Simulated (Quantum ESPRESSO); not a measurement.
# A self-consistent single point of Te6MoW3S2 (P3m1, 12 atoms in the cell) with Quantum ESPRESSO

Method: PBEsol, GBRV 1.5 ultrasoft (PBESOL) pseudopotentials (plane waves; Quantum ESPRESSO).

Input as run:

```fortran
&control
 calculation = 'scf',
 prefix = 'Te6MoW3S2',
 outdir = './tmp',
 pseudo_dir = './',
 verbosity = 'high',
 tprnfor = .true.,
 tstress = .true.,
/
&system
 ibrav = 0,
 celldm(1) = 6.5225602053,
 nat = 12,
 ntyp = 4,
 ecutwfc = 40,
 ecutrho = 320,
 occupations = 'smearing',
 smearing = 'methfessel-paxton',
 degauss = 0.0036749,
/
&electrons
 conv_thr = 1e-10,
 mixing_beta = 0.4,
/
ATOMIC_SPECIES
Te   127.6000  te_pbesol_v1.uspp.F.UPF
Mo    95.9500  mo_pbesol_v1.uspp.F.UPF
W    183.8400  w_pbesol_v1.2.uspp.F.UPF
S     32.0600  s_pbesol_v1.4.uspp.F.UPF
ATOMIC_POSITIONS crystal
Te    0.0000000000    0.0000000000    0.3289800000
Te    0.0000000000    0.0000000000    0.7047900000
Te    0.3333333333    0.6666666667    0.4226900000
Te    0.3333333333    0.6666666667    0.5166100000
Te    0.0000000000    0.0000000000    0.2345000000
Te    0.0000000000    0.0000000000    0.6103400000
Mo    0.0000000000    0.0000000000    0.4696800000
W     0.0000000000    0.0000000000    0.0939300000
W     0.3333333333    0.6666666667    0.2817500000
W     0.3333333333    0.6666666667    0.6575900000
S     0.3333333333    0.6666666667    0.0560300000
S     0.3333333333    0.6666666667    0.1318400000
K_POINTS automatic
9 9 1  0 0 0
CELL_PARAMETERS alat
   1.0000000000     0.0000000000     0.0000000000
  -0.5000000000     0.8660254038     0.0000000000
   0.0000000000     0.0000000000    11.4189453318
```

Output (repeated stretches shortened):

```
     Message from routine setup:
     using ibrav=0 with symmetry is DISCOURAGED, use correct ibrav instead
     G-vector sticks info
     --------------------
     sticks:   dense  smooth     PW     G-vecs:    dense   smooth      PW
     Sum         931     475    151               265139    93689   15711

     bravais-lattice index     =            0
     lattice parameter (alat)  =       6.5226  a.u.
     unit-cell volume          =    2744.1694 (a.u.)^3
     number of atoms/cell      =           12
     number of atomic types    =            4
     number of electrons       =       104.00
     number of Kohn-Sham states=           62
     kinetic-energy cutoff     =      40.0000  Ry
     charge density cutoff     =     320.0000  Ry
     scf convergence threshold =      1.0E-10
     mixing beta               =       0.4000
     number of iterations used =            8  plain     mixing
     Exchange-correlation= SLA  PW   PSX  PSC
                           (   1   4  10   8   0   0   0)

     crystal axes: (cart. coord. in units of alat)
               a(1) = (   1.000000   0.000000   0.000000 )
               a(2) = (  -0.500000   0.866025   0.000000 )
               a(3) = (   0.000000   0.000000  11.418945 )

     reciprocal axes: (cart. coord. in units 2 pi/alat)
               b(1) = (  1.000000  0.577350 -0.000000 )
               b(2) = (  0.000000  1.154701  0.000000 )
               b(3) = (  0.000000 -0.000000  0.087574 )

     ./te_pbesol_v1.uspp.F.UPF
     Pseudo is Ultrasoft + core correction, Zval =  6.0
     Using radial grid of  891 points,  5 beta functions with:
     Q(r) pseudized with  6 coefficients,  rinner =    1.800   1.800   1.800
                                                       1.800   1.800

     ./mo_pbesol_v1.uspp.F.UPF
     Pseudo is Ultrasoft + core correction, Zval = 14.0
     Using radial grid of  889 points,  6 beta functions with:
   [... lines left out ...]
                       cart. coord. in units 2pi/alat
        k(    1) = (   0.0000000   0.0000000   0.0000000), wk =   0.0246914
        k(    2) = (   0.0000000   0.1283001   0.0000000), wk =   0.1481481
        k(    3) = (   0.0000000   0.2566001   0.0000000), wk =   0.1481481
        k(    4) = (   0.0000000   0.3849002   0.0000000), wk =   0.1481481
        k(    5) = (   0.0000000   0.5132002   0.0000000), wk =   0.1481481
        k(    6) = (   0.1111111   0.1924501   0.0000000), wk =   0.1481481
        k(    7) = (   0.1111111   0.3207501   0.0000000), wk =   0.2962963
        k(    8) = (   0.1111111   0.4490502   0.0000000), wk =   0.2962963
        k(    9) = (   0.1111111   0.5773503   0.0000000), wk =   0.1481481
        k(   10) = (   0.2222222   0.3849002   0.0000000), wk =   0.1481481
        k(   11) = (   0.2222222   0.5132002   0.0000000), wk =   0.2962963
        k(   12) = (   0.3333333   0.5773503   0.0000000), wk =   0.0493827

     Dense  grid:   265139 G-vectors     FFT dimensions: (  40,  40, 432)

     Smooth grid:    93689 G-vectors     FFT dimensions: (  27,  27, 300)

     Initial potential from superposition of free atoms

     starting charge     103.6968, renormalised to     104.0000

     negative rho (up, down):  1.881E-01 0.000E+00
     Self-consistent Calculation

     iteration #  1     ecut=    40.00 Ry     beta= 0.40
     Davidson diagonalization with overlap

---- Real-time Memory Report at c_bands before calling an iterative solver
          1694 MiB given to the printing process from OS
           330 MiB allocation reported by mallinfo(arena+hblkhd)
------------------
     ethr =  1.00E-02,  avg # of iterations =  2.2

     negative rho (up, down):  1.957E-01 0.000E+00

     total energy              =    -705.19737493 Ry
     estimated scf accuracy    <     186.63567960 Ry

     iteration #  2     ecut=    40.00 Ry     beta= 0.40
     Davidson diagonalization with overlap

---- Real-time Memory Report at c_bands before calling an iterative solver
          1913 MiB given to the printing process from OS
           383 MiB allocation reported by mallinfo(arena+hblkhd)
------------------
     ethr =  1.00E-02,  avg # of iterations = 30.3

     negative rho (up, down):  1.881E-01 0.000E+00

     total energy              =    -690.02086568 Ry
   [... lines left out ...]
     estimated scf accuracy    <    3242.08726124 Ry

   [... 41 blocks of this kind left out ...]

     iteration # 45     ecut=    40.00 Ry     beta= 0.40
     Davidson diagonalization with overlap

---- Real-time Memory Report at c_bands before calling an iterative solver
          1959 MiB given to the printing process from OS
           406 MiB allocation reported by mallinfo(arena+hblkhd)
------------------
     ethr =  9.44E-13,  avg # of iterations =  2.0

     negative rho (up, down):  1.970E-01 0.000E+00

     total energy              =    -823.29723576 Ry
     estimated scf accuracy    <          2.6E-10 Ry

     iteration # 46     ecut=    40.00 Ry     beta= 0.40
     Davidson diagonalization with overlap

---- Real-time Memory Report at c_bands before calling an iterative solver
          1959 MiB given to the printing process from OS
           406 MiB allocation reported by mallinfo(arena+hblkhd)
------------------
     ethr =  2.48E-13,  avg # of iterations =  3.8

     negative rho (up, down):  1.970E-01 0.000E+00
     End of self-consistent calculation

          k = 0.0000 0.0000 0.0000 ( 11885 PWs)   bands (ev):

   -69.4895 -68.2891 -68.2632 -55.1257 -33.6098 -33.6098 -33.5600 -32.5430
   -32.5135 -32.4105 -32.4105 -32.3861 -32.3861 -29.3513 -29.1479 -29.1479
    -9.2473  -7.7310  -7.6978  -7.5538  -7.4430  -6.7118  -6.6186  -6.5051
    -0.7189  -0.4346  -0.3028   0.3365   1.5939   1.5939   2.5863   2.7849
     2.7849   3.1341   3.5768   3.9970   3.9970   4.0266   4.0266   4.0435
     4.0549   4.0549   4.5823   4.7767   4.7767   4.9587   4.9587   4.9902
     4.9902   5.0680   5.2336   5.4898   7.1624   7.1624   7.5374   7.5374
     8.7219   8.7979   8.7979   8.9630   8.9631   9.0000

     occupation numbers
     1.0000   1.0000   1.0000   1.0000   1.0000   1.0000   1.0000   1.0000
     1.0000   1.0000   1.0000   1.0000   1.0000   1.0000   1.0000   1.0000
     1.0000   1.0000   1.0000   1.0000   1.0000   1.0000   1.0000   1.0000
     1.0000   1.0000   1.0000   1.0000   1.0000   1.0000   1.0000   1.0000
     1.0000   1.0000   1.0000   1.0000   1.0000   1.0000   1.0000   1.0000
     1.0000   1.0000   1.0000   1.0000   1.0000   1.0000   1.0000   1.0000
     1.0000   1.0000   1.0000   1.0000  -0.0000  -0.0000  -0.0000  -0.0000
    -0.0000  -0.0000  -0.0000  -0.0000  -0.0000  -0.0000

          k = 0.0000 0.1283 0.0000 ( 11835 PWs)   bands (ev):

   -69.4890 -68.2885 -68.2627 -55.1242 -33.6258 -33.6136 -33.5572 -32.5400
   -32.5104 -32.4259 -32.4141 -32.4015 -32.3898 -29.3474 -29.1666 -29.1522
    -9.1042  -7.5358  -7.5235  -7.4903  -7.2574  -6.5732  -6.4829  -6.3725
    -0.5454  -0.2136  -0.0806   0.5420   1.2096   1.7388   2.3293   2.5423
     2.5660   3.0580   3.5232   3.5479   3.5887   3.5999   3.8541   4.1499
     4.1903   4.2188   4.5405   4.5532   4.6385   4.6854   4.7172   4.8080
     4.8599   5.1774   5.1885   5.2349   7.0591   7.3805   7.3835   7.4668
     8.0914   8.1236   8.2254   8.2819   8.3695   8.4087

     occupation numbers
     1.0000   1.0000   1.0000   1.0000   1.0000   1.0000   1.0000   1.0000
     1.0000   1.0000   1.0000   1.0000   1.0000   1.0000   1.0000   1.0000
   [... lines left out ...]
     the Fermi energy is     5.6799 ev
!    total energy              =    -823.29723576 Ry
   [... lines left out ...]

     Forces acting on atoms (cartesian axes, Ry/au):

     atom    1 type  1   force =     0.00000000    0.00000000   -0.00852658
     atom    2 type  1   force =     0.00000000   -0.00000000   -0.01160093
     atom    3 type  1   force =     0.00000000    0.00000000    0.00872977
     atom    4 type  1   force =     0.00000000    0.00000000   -0.00789953
     atom    5 type  1   force =     0.00000000   -0.00000000    0.01026245
     atom    6 type  1   force =     0.00000000    0.00000000    0.00883220
     atom    7 type  2   force =     0.00000000    0.00000000   -0.00084753
     atom    8 type  3   force =     0.00000000    0.00000000    0.00029231
     atom    9 type  3   force =     0.00000000   -0.00000000   -0.00076726
     atom   10 type  3   force =     0.00000000   -0.00000000    0.00023465
     atom   11 type  4   force =     0.00000000   -0.00000000    0.01720978
     atom   12 type  4   force =     0.00000000    0.00000000   -0.01591933

     Total force =     0.032867     Total SCF correction =     0.000049

     negative rho (up, down):  1.970E-01 0.000E+00
          total   stress  (Ry/bohr**3)                   (kbar)     P=      -26.91
  -0.00018959   0.00000000   0.00000000          -27.89        0.00        0.00
   0.00000000  -0.00018959   0.00000000            0.00      -27.89        0.00
   0.00000000   0.00000000  -0.00016961            0.00        0.00      -24.95

   JOB DONE.
```

The run converged in 46 iterations.

The starting cell comes from a database of computed structures (which also holds hypothetical and non-ambient phases and stackings), without a prior relaxation at this level. Spin polarisation is off.

The cell holds a stack of four layers (one MoTe2, two WTe2 and one WS2) with vacuum above it. Across vacuum the stress along c would be close to zero if the atoms were relaxed. Here they aren't, and most of the printed -24.95 kbar comes from the forces along c that are left on them. A finite plane-wave cutoff can add to the stress too. The stress and the pressure are averaged over the whole cell, vacuum included, so they aren't those of a bulk crystal.

Cost on one core of a shared machine: roughly 40 min.
